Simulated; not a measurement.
# SrTiO3: response to strain

Start from SrTiO3 in the cubic perovskite structure (space group Pm-3m, No. 221; a = 3.936 Å). Axes: x, y, z lie along the cube axes.

Strains are applied to the cell and any free atomic positions relax; under biaxial strain the out-of-plane vector relaxes too.

Levels (PAW, earlier PAW set): PBE (420 eV, no spin-orbit coupling); r2SCAN (500 eV, no SOC); HSE06 (420 eV, no spin-orbit coupling); PBE+SOC (420 eV, spin-orbit coupling included).

Band gaps by level, all at the geometries relaxed with PBE:

```json
[
 {"case": "base", "PBE": "1.85 eV", "r2SCAN": "2.21 eV", "HSE06": "3.28 eV", "PBE+SOC": "1.83 eV"},
 {"case": "biaxial strain +0.79 %, plane normal [001], relaxed out of plane", "PBE": "1.80 eV", "r2SCAN": "2.17 eV", "HSE06": "3.24 eV", "PBE+SOC": "1.79 eV"},
 {"case": "isotropic strain −1.14 %", "PBE": "1.91 eV", "r2SCAN": "2.29 eV", "HSE06": "3.37 eV", "PBE+SOC": "1.90 eV"},
 {"case": "isotropic strain +0.90 %", "PBE": "1.79 eV", "r2SCAN": "2.15 eV", "HSE06": "3.21 eV", "PBE+SOC": "1.78 eV"}
]
```

Single points use the geometry relaxed with PBE. The hybrid gap comes from the SCF mesh plus the semilocal run's edge points and a few special points and is an upper bound. Differences between runs with and without spin-orbit coupling are approximate. No phonon test of stability was made. The runs without spin-orbit coupling are not spin-polarised. Many cubic perovskites are stable only at high temperature; tilts and polar distortions were not tested.
